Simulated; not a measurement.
## PBE against PBEsol: hypothetical R3c SnTeO3, pressure 0.3 GPa

The reference is SnTeO$_{3}$ (space group R3c, No. 161; a = 6.531 Å, c = 14.222 Å (hexagonal axes); a hypothetical phase, not in the database extracts checked).

(Cell as relaxed with PBE.)

Levels (PAW): PBE (420 eV, without spin-orbit coupling); PBEsol (420 eV, spin-orbit coupling left out).

Each level relaxes its own structure.

| base | PBE | PBEsol |
|---|---|---|
| volume per atom | 17.51 Å³ | 15.62 Å³ |
| lattice parameter a | 6.531 Å | 6.354 Å |
| band gap | 2.45 eV | 2.18 eV |

The change: a hydrostatic pressure of 0.3 GPa.

```
quantity                          PBE            PBEsol
-------------------  ----------------  ----------------
gap character        indirect, Γ → S₀  indirect, Γ → S₂
lattice parameter a           6.509 Å           6.342 Å
smallest direct gap           2.62 eV           2.37 eV
```

They agree on the gap character, since S₀ and S₂ are symmetry-equivalent points of the rhombohedral zone; PBE's lattice parameter a lies 0.1675 Å above PBEsol's (2.6 %); PBE's smallest direct gap lies 0.242 eV above PBEsol's. Neither level is exact; PBEsol is the comparison here, not a measurement.

Spin-orbit coupling, missing from the scalar runs, can matter with Te. Load acts through the strain it causes; cell and atoms are relaxed under it. No phonon test of stability was made.
